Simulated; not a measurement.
Start from GaN in the zinc blende structure (space group F-43m, No. 216; a = 4.549 Å). Axes: x, y, z lie along the cube axes.

All numbers come from Kohn–Sham DFT with the PBE functional, run with PAW and 420 eV plane waves, spin-orbit coupling left out, earlier PAW set.

Strains are applied to the cell and any free atomic positions relax.

One change was made to it. Results:

```json
[
 {"quantity": "pressure (mean of the normal stresses, compression positive)", "base": "0.1 kbar", "after": "46.0 kbar"},
 {"quantity": "gap character", "base": "direct at Γ", "after": "direct at Γ"},
 {"quantity": "band gap", "base": "1.54 eV", "after": "1.63 eV"},
 {"quantity": "hole mass", "base": "–", "after": "0.15 mₑ along y, 0.87 mₑ across (at Γ)"}
]
```

**Question.** What was done to the base?
A) uniaxial strain ε_yy = −2.52 %
B) uniaxial strain ε_yy = −4.17 %
C) uniaxial strain ε_zz = −1.02 %
D) isotropic strain −2.10 %

**Answer.** A, uniaxial strain ε_yy = −2.52 %. For comparison, the band gap in the other runs: uniaxial strain ε_zz = −1.02 % gives 1.58 eV; uniaxial strain ε_yy = −4.17 % gives 1.69 eV; isotropic strain −2.10 % gives 1.95 eV.

Masses are band curvatures over ±0.01 Å⁻¹ around the edge. Whether these cells are dynamically stable was not tested. This is not the structure that GaN has at room temperature and ambient pressure. k-point labels follow each cell's own Brillouin zone.
